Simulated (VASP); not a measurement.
# MgO: energy against volume

MgO (rock salt, Fm-3m, 9.227 Å³/atom and stress up to 0.22 GPa in the relaxed cell, cube axes along x, y and z) under an equal strain ε along all three axes. r2SCAN in VASP (plane waves, PAW), 600 eV, 12×12×12 Γ-centred mesh, Gaussian smearing 0.05 eV; ions are relaxed, or left where forces stay under 0.02 eV/Å, within the symmetry of each cell.

Here V stands for volume and E for E less E0.

```csv
volume (Å³/atom),E less E0 (meV/atom),pressure (GPa)
8.421,?,?
8.684,19.57,11.50
8.818,10.97,8.28
8.953,4.91,5.26
9.089,1.29,2.43
9.227,0.00,-0.22
9.366,0.94,-2.69
9.506,3.99,-5.00
9.648,9.06,-7.16
9.791,16.05,-9.18
```

Taking the third-order Birch-Murnaghan form, a cubic in V^(-2/3) for E over the 9 complete rows: With u = V^(-2/3) - 0.227, the rows have u = 0.009694, 0.007290, 0.004929, 0.002609, 0.000314, -0.001941, -0.004156, -0.006348, -0.008501. Least squares gives E = 0.006 - 64.32·u + 214682·u² + 22849·u³. Residuals (row less fit): -0.008, 0.015, 0.003, -0.010, -0.007, 0.001, 0.010, 0.000, -0.003; standard error 0.011 (degrees of freedom: 5). Its minimum lies at u = 0.000150, so V0 = (0.227150)^(-3/2) = 9.237. There d²E/du² = 429400 and d³E/du³ = 137100, so B0 = (4/9) × 9.237^(-7/3) × 429400 × 0.160218 = 171 GPa (the last factor turns the table's units into GPa).

What does the fit predict for E at V = 8.421, and how far is the calculated value from it?

u = 0.014597, so E = 0.006 - 64.32 × 0.014597 + 214682 × 0.014597² + 22849 × 0.014597³ = 44.881 meV/atom. The calculation gives 44.96 meV/atom, 0.079 meV/atom above the prediction (0.2 % of the range of E in the table). The row lies outside the fitted rows, so this is an extrapolation. From the scatter of the fitted rows alone, a prediction at this place has a standard error of 0.051 meV/atom, so the miss is 1.5 times that.

Other structures, which can take over under pressure, weren't tried. The same form fitted to the pressure column gives B0' = 4.1. The pressures, from the stress tensor, lie a few tenths of a GPa below those from the slope of E, as an incomplete plane-wave basis can cause (Pulay stress). So at 9.227 Å³/atom the pressure is negative, though the fit's minimum lies at a larger volume. Rows are the converged runs of the series near zero and its far end; series whose fitted rows scatter by over a few per cent of the range, as at a crossing or softening among them, aren't shown in this form.
